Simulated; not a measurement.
Co vacancy + Si vacancy (V_Co+V_Si) in CoSi (P2_13) (start: the Co site; Si 2.32 Å away; 64-site cell, 4×4×4 shifted sampling), charge 0. Calculation: PBE, PAW (plane waves to 420 eV).

| Item | Value |
|---|---|
| total energy of the defect cell | -178655.3948 eV |
| total energy of the perfect cell | -184421.5166 eV |
| μ(Si) in silicon, atoms added −1 | -635.8098 eV |
| μ(Co) in hcp Co, ferromagnetic, atoms added −1 | -5126.1513 eV |
| Δμ(Si), Co-rich | -1.087 eV |
| Δμ(Co), Co-rich | -0.124 eV |

**Question.** Work out the formation energy.

**Answer.** E_f = E(defect) − E(perfect) − Σ n μ = 5766.122 − (5763.172) = 2.95 eV.
